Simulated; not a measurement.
```yaml
crystal:
  lattice:
    - [0.00000, 5.79671, 5.79671]
    - [5.79630, 0.00042, 5.79630]
    - [5.79671, 5.79671, 0.00000]
  atoms:
    - { symbol: In, position: [0.99989, 0.99882, 0.99989] }
    - { symbol: In, position: [0.99989, 0.99882, 0.50140] }
    - { symbol: In, position: [0.99998, 0.50005, 0.99998] }
    - { symbol: Ga, position: [0.00061, 0.50009, 0.49965] }
    - { symbol: In, position: [0.50140, 0.99882, 0.99989] }
    - { symbol: In, position: [0.49966, 0.00101, 0.49966] }
    - { symbol: Ga, position: [0.49965, 0.50009, 0.00061] }
    - { symbol: Ga, position: [0.49965, 0.50009, 0.49965] }
    - { symbol: P, position: [0.12539, 0.12382, 0.12539] }
    - { symbol: P, position: [0.11924, 0.14135, 0.61971] }
    - { symbol: P, position: [0.13529, 0.61419, 0.13529] }
    - { symbol: P, position: [0.13529, 0.61419, 0.61523] }
    - { symbol: P, position: [0.61971, 0.14135, 0.11924] }
    - { symbol: P, position: [0.61971, 0.14135, 0.61971] }
    - { symbol: P, position: [0.61523, 0.61419, 0.13529] }
    - { symbol: P, position: [0.62940, 0.61179, 0.62940] }
```

The mixing enthalpy is taken against the end members in the zinc blende type, relaxed in the same cell and mesh.

Methods: PBE (plane waves to 420 eV, PAW); HSE06 (plane waves to 420 eV, PAW). Geometries and values that name no level are of the first. No spin–orbit coupling; PBE gaps are too small against experiment. Its k-point mesh 4×4×4, Fermi–Dirac width 0.01 eV. HSE06 ran on meshes of its own (3×3×3); its edges and gaps are taken over the mesh and over extra points off it, mostly where PBE has its edges.

Question: Give the composition and order of this alloy cell, and its volume, bond lengths, mixing enthalpy and gap.

Answer: A 16-atom cell of (Ga,In)P started in the zinc blende structure, site fractions Ga 0.375, In 0.625, short-range order -0.07 in the first shell of the mixed sites (0 is random, a negative value favours unlike neighbours), space group R3m at the end, an ordered arrangement that its symmetry holds.
The volume per atom comes out as 24.34 Å³. The In–P bonds is 2.553 Å on average, from 2.517 to 2.605 (20), the Ga–P bonds is 2.442 Å on average, from 2.401 to 2.486 (12) and the mixing enthalpy per site of the mixed sublattice is 63 meV. The departure of the mean lattice parameter from Vegard's line comes out as under 0.15 %, inside the noise of the relaxations and the PBE gap over the mesh and listed points off it is 0.48 eV. The HSE06 gap (3×3×3 mesh) comes out as 1.25 eV.
